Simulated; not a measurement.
Antifluorite Be₂C, treated with r²SCANh (PAW).

Settings: plane-wave cutoff 520 eV, 10×10×10 k mesh, Fermi–Dirac smearing 0.01 eV, scalar-relativistic PAW data made under PBE.

Pressure at four volumes; x = ln(V/6.707 Å³). One pressure is withheld.

| V (Å³/atom) | x | P (GPa) |
|---|---|---|
| 6.357 | -0.0536 | ? |
| 6.524 | -0.0277 | 5.57 |
| 6.707 | 0.0000 | -0.48 |
| 7.026 | 0.0465 | -9.40 |

Q: Pass a parabola P(x) through the three rows shown, estimate the bulk modulus and its pressure derivative near zero pressure, and predict the withheld pressure.

A: Slopes between the rows: (-0.48 − (5.57))/(0.0000 − (-0.0277)) = -218.41 and (-9.40 − (-0.48))/(0.0465 − (0.0000)) = -191.83 GPa. Their difference over the span 0.0742 is c = 26.58/0.0742 = 358.2 GPa, so P(x) = 5.57 + (-218.41)(x − (-0.0277)) + 358.2 (x − (-0.0277))(x − (0.0000)). At the middle row B = −dP/dx = −[-218.41 + 358.2 × 0.0277] = 208.5 GPa, and B′ = dB/dP = 2c/B = 3.4. At x = -0.0536 the parabola gives 11.72 GPa; the run gives 11.78 GPa. The Birch–Murnaghan fit to the energies at all volumes has B0 = 210 GPa and B′ = 3.5.
